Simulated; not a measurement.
Band gap of BeS (model structure, from the rocksalt type, Fm-3m, No. 225) at the PBEsol cell as the share of exact exchange is varied in the full-range PBE0 form (plane-wave PAW, no spin–orbit coupling; the standard share is 25 %).

```tsv
exact exchange (%)	gap (eV)
10	1.55
20	___
35	___
50	___
```

### Question
Some entries are withheld; supply them.

### Answer

- 20, gap (eV): 2.14
- 35, gap (eV): 3.07
- 50, gap (eV): 4.02

Where the gap is open it grows by about 0.62 eV for each 10 % of exact exchange.

A model structure was made by putting elements into a prototype or built by hand; it is no filed structure, need not be a known phase, and can be a saddle point held by its symmetry.
